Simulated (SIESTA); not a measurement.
```yaml
crystal:
  lattice:
    - [5.02508, 0.00000, 0.00000]
    - [0.00000, 3.17586, 5.48458]
    - [0.00000, -3.17586, 5.48458]
  atoms:
    - { symbol: Na, position: [0.49933, 0.66847, 0.66675] }
    - { symbol: Mg, position: [0.99778, 0.32884, 0.83664] }
    - { symbol: Mg, position: [0.99760, 0.83010, 0.33181] }
    - { symbol: Mg, position: [0.99897, 0.34230, 0.33191] }
    - { symbol: Mg, position: [0.50400, 0.16023, 0.66983] }
    - { symbol: Mg, position: [0.49686, 0.66702, 0.16122] }
    - { symbol: Mg, position: [0.50543, 0.16301, 0.16138] }
    - { symbol: Si, position: [0.00004, 0.84004, 0.84048] }
```

Computed with SIESTA with GGA PBEsol, numerical atomic orbitals DZP, PseudoDojo PBEsol standard norm-conserving potentials (rewritten from UPF to PSML).

The set-up and first iterations of a SIESTA log for NaMg6Si (P1, 8 atoms in the cell):

```
reinit: Reading from file input.fdf

reinit: System Name: NaMg6Si
reinit: System Label: siesta

coor:   Atomic-coordinates input format  =     Cartesian coordinates
coor:                                          (in units of alat)

siesta: Atomic coordinates (Bohr) and species
siesta:      4.74163   0.01032  13.83865  1        1
siesta:     -0.02110  -3.04753  12.07939  2        2
siesta:     -0.02280   2.99055  12.04244  2        3
siesta:     -0.00975   0.06237   6.98778  2        4
siesta:      4.78598  -3.05830   8.60303  2        5
siesta:      4.71816   3.03554   8.58414  2        6
siesta:      4.79955   0.00974   3.36210  2        7
siesta:      0.00039  -0.00267  17.41746  3        8

siesta: System type = bulk

initatomlists: Number of atoms, orbitals, and projectors:      8    76    74

siesta: ******************** Simulation parameters ****************************
redata: Spin configuration                          = none
   [... lines left out ...]
diag: Use parallel 2D distribution                  =   F
diag: Parallel block-size                           = 64
diag: Parallel distribution                         =     1 x     1
diag: Used triangular part                          = Lower
diag: Absolute tolerance                            =  0.100E-15
diag: Orthogonalization factor                      =  0.100E-05
diag: Memory factor                                 =  1.0000

superc: Internal auxiliary supercell:     5 x     5 x     5  =     125
superc: Number of atoms, orbitals, and projectors:   1000   9500   9250

                        Begin FIRE opt. move =      0

superc: Internal auxiliary supercell:     5 x     5 x     5  =     125
superc: Number of atoms, orbitals, and projectors:   1000   9500   9250

outcell: Unit cell vectors (Ang):
        5.025078    0.000000    0.000000
        0.000000    3.175856    5.484577
        0.000000   -3.175856    5.484577

outcell: Cell vector modules (Ang)   :    5.025078    6.337716    6.337716
outcell: Cell angles (23,13,12) (deg):     60.1462     90.0000     90.0000
outcell: Cell volume (Ang**3)        :    175.0559
new_DM -- step:     1
Initializing Density Matrix...

Attempting to read DM from file... Failed...
DM filled with atomic data:

InitMesh: MESH = 64 x 72 x 72 = 331776
InitMesh: Mesh cutoff (required, used) =   400.000   448.308 Ry

stepf: Fermi-Dirac step function
        iscf     Eharris(eV)        E_KS(eV)     FreeEng(eV)     dDmax    Ef(eV) dHmax(eV)
   scf:    1   -11006.817742   -11032.883569   -11033.006770  2.086250 -3.792694  4.374609
   scf:    2   -11034.491545   -11033.758744   -11033.889091  0.155425 -3.765075  3.479598
   scf:    3   -11034.477003   -11034.385309   -11034.512252  0.336358 -3.712214  1.713251
   scf:    4   -11034.473046   -11034.443655   -11034.576912  0.085835 -3.764870  0.337978
   scf:    5   -11034.447256   -11034.445540   -11034.578704  0.007758 -3.766802  0.255809
```

The run relaxes the atoms by FIRE in a fixed cell, with at most 40 steps and a target of 0.005 eV/Å for the largest force.

**Question.** How does the run end?

**Answer.** The relaxation ended unconverged: it reached its limit of 40 steps with a largest force of 0.014 eV/Å, still above the target of 0.005 eV/Å. It gives no final result for the task that was set. The log goes on:

```
   [... 2 lines left out ...]
   scf:    8   -11034.450063   -11034.450005   -11034.582328  0.001178 -3.772491  0.007367
   scf:    9   -11034.449907   -11034.449957   -11034.582331  0.000908 -3.772502  0.001774
   scf:   10   -11034.449953   -11034.449955   -11034.582332  0.000201 -3.772621  0.000424
   scf:   11   -11034.449961   -11034.449958   -11034.582332  0.000042 -3.772624  0.000273
SCF Convergence by DM+H criterion
max |DM_out - DM_in|         :     0.0000421844
max |H_out - H_in|      (eV) :     0.0002734297
SCF cycle converged after 11 iterations

Using DM_out to compute the final energy and forces

siesta: E_KS(eV) =           -11034.4500

siesta: E_KS - E_eggbox =    -11034.4500

siesta: Atomic forces (eV/Ang):
     1   -0.015651   -0.025769    0.166138
     2    0.137427    0.019964    0.081945
     3    0.071519    0.112235    0.238454
     4    0.070427   -0.128073   -0.268078
     5   -0.106207   -0.149071   -0.155638
     6    0.036809    0.231662   -0.100659
     7   -0.170287   -0.051461    0.125760
     8    0.000231    0.013915   -0.048771
   Tot    0.024268    0.023403    0.039153
   Max    0.268078
   Res    0.128327    sqrt( Sum f_i^2 / 3N )
   Max    0.268078    constrained

Stress tensor Voigt[x,y,z,yz,xz,xy] (kbar):      -22.95      -22.22      -18.14       -0.11       -0.05       -0.69
   [... lines left out ...]
outcell: Cell volume (Ang**3)        :    175.0559
        iscf     Eharris(eV)        E_KS(eV)     FreeEng(eV)     dDmax    Ef(eV) dHmax(eV)
siesta: FreeEng =    -11034.615451
siesta: Cell volume =        175.055896 Ang**3
siesta:          20.36213880         20.27479599  kBar
   [... lines left out ...]
              0.040   0.039   0.038   0.027   0.040

mulliken: Qtot =       73.000

Mulliken Atomic Populations:
Atom #   charge [q] valence [e]  Species
     1     0.760593    8.239407  Na
     2     0.099330    9.900670  Mg
     3     0.099711    9.900289  Mg
     4     0.041166    9.958834  Mg
     5     0.165136    9.834864  Mg
     6     0.165002    9.834998  Mg
     7    -0.362452   10.362452  Mg
     8    -0.968485    4.968485  Si
 Total     0.000000
```

The starting cell comes from a database of computed structures (which also holds hypothetical and non-ambient phases and stackings), without a prior relaxation at this level. Its lattice was rescaled by a random factor within 2.5 % of one. For this run, on top of that: atoms moved at random. Values carry the incompleteness of an atom-centred basis.

The run was DFT, GGA PBEsol, numerical atomic orbitals DZP, PseudoDojo PBEsol standard norm-conserving potentials (rewritten from UPF to PSML). Main settings of its input:

| key | value |
|---|---|
| XC.functional | GGA |
| XC.authors | PBEsol |
| potentials | PseudoDojo PBEsol standard |
| PAO.BasisSize | DZP |
| PAO.EnergyShift | 0.005 Ry |
| MeshCutoff | 400 Ry |
| kgrid.MonkhorstPack | 5 5 5 |
| OccupationFunction | FD |
| ElectronicTemperature | 100 meV |
| MaxSCFIterations | 150 |
| SCF.Mixer.Method | Pulay |
| SCF.Mixer.Weight | 0.1 |
